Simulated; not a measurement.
Effect of isotropic strain −3.07 % on SnTe

Start from SnTe in the rock salt structure (space group Fm-3m, No. 225; a = 6.371 Å).

It is then changed as follows: the cell is scaled by 0.9693 in all directions; the atoms relax in the strained cell.

Calculations: r2SCAN/PAW, no SOC, earlier PAW set. k-mesh 13×13×13 (Γ-centred); smearing 0.05 eV (Fermi–Dirac).

- Volume per atom: 29.44 Å³ (base 32.33 Å³)
- Space group: Fm-3m (No. 225) (base Fm-3m (No. 225))
- Energy relative to the base (free energy F): +42 meV/atom
- Pressure: 50.4 kbar (base 0.0 kbar)
- Band gap: at most 0.07 eV, and possibly none (base 0.13 eV). In the compressed cell the valence band rises away from L in some directions, so its true top lies between the sampled k-points and the bands may touch there.

Final structure:

```
SnTe
1.0
    0.00000     3.08780     3.08780
    3.08780     0.00000     3.08780
    3.08780     3.08780     0.00000
Te Sn
1 1
Direct
  0.00000   0.00000   0.00000
  0.50000   0.50000   0.50000
```

Spin-orbit coupling, missing from the scalar runs, can matter with Te. Stability against distortions was not tested. A zero or small gap of SnTe can be the functional's error rather than a property of the material.
